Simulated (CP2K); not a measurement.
**Predicting one run from its neighbours: the energy against the vacuum, a (110) slab of Sn (cut from a parent of space group no. 141; 4 atoms in the cell)**

```xyz
4
Lattice="4.4317 0.0000 0.0000 -7.7156 2.9759 0.0000 0.0000 0.0000 36.2022" Properties=species:S:1:pos:R:3 pbc="T T T"
Sn    -0.3906     1.8599    17.0674
Sn     1.2514     0.3720    15.0000
Sn     3.4672     0.3720    21.2022
Sn    -2.6064     1.8599    19.1348
```

Method of the run: PBE, GPW, TZVP-MOLOPT-SR-GTH basis, GTH-PBE potentials (GTH_POTENTIALS) in CP2K.

Base settings: CUTOFF = 400 Ry; REL_CUTOFF = 40 Ry; SMEAR/METHOD = GAUSSIAN; SIGMA = 0.1 eV; KPOINTS/SCHEME = MONKHORST-PACK 9 5 1; XC_FUNCTIONAL = PBE; Sn/BASIS_SET = TZVP-MOLOPT-SR-GTH; Sn/POTENTIAL = GTH-PBE-q4; METHOD = GPW; EPS_DEFAULT = 1e-10.

The last step of the ladder, which sets the zero, is vacuum between outermost atoms (Å) = 30.0.

The starting cell has typed, rounded lattice constants, without a prior relaxation at this level. The slab is cut from that crystal, and its faces are unrelaxed. Its lattice was rescaled by up to half a per cent. Values carry the incompleteness of an atom-centred basis. Without a gap this mesh is coarse (it stands for a supercell whose shortest in-plane vector is 15 Å).

The differences are negative here: closer images bind.

An empirical form: the interaction of two facing surfaces decays exponentially with the gap, by the tails of the wave functions or, on ionic faces, by the in-plane pattern of charges: ln|ΔF| = a + b·d. One k-point is taken across the vacuum.

```
vacuum (Å)  size of F less the last step's (meV/atom)  ln of it
----------  -----------------------------------------  --------
4.0                                             41.47     3.725
5.0                                             19.25     2.958
6.0                                              8.07     2.088
7.0                                                 ?         ?
8.0                                              1.29     0.255
```

Question: Fit the line to the 4 rows given and predict the withheld one.

Answer: Means: x̄ = 5.7500, ȳ = 2.2565. Σ(x − x̄)(y − ȳ) = -7.642 and Σ(x − x̄)² = 8.750, so b = -0.8733 and a = ȳ − b·x̄ = 7.2780; the decay length is 1.15 Å. The largest residual of the fitted rows is 0.060. At x = 7.0 the line gives 1.165, that is 3.21 meV/atom. The run gave 3.32 meV/atom, a miss of 0.11 meV/atom (3 %). The table is a window of a longer ladder. The rows were chosen because the form fits them, the withheld one included, so this shows the method and is no test of the form.

Left out of this page: 7 runs of the series outside the window shown, repeating another row's setting, or not comparable.
